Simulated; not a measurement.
Start from BaZrO3 in the cubic perovskite structure (space group Pm-3m, No. 221; a = 4.227 Å). Axes: x, y, z lie along the cube axes.

Calculations: PBE (PAW; 420 eV plane waves; without spin-orbit coupling).

Modification: uniaxial strain ε_zz = −1.80 %, all other strain components held at zero, atoms relaxed at fixed cell.

Problem. Predict the stress tensor and what it implies for the stiffness.

Solution. Stress of the strained cell less that of the base (GPa, compression positive):
```
   1.48    0.00    0.00
   0.00    1.48    0.00
   0.00    0.00    5.77
```

Then −Δσ_ii/ε with ε = -0.0180 gives secant stiffness values (nonlinear terms included at this strain): C33 ≈ 321 GPa, C13 ≈ 82 GPa and C23 ≈ 82 GPa.

As a check, the harmonic strain energy −½ V₀ Δσ:ε is 4.9 meV/atom; the computed energy rise is 4.7 meV/atom.

Stability against distortions was not tested.
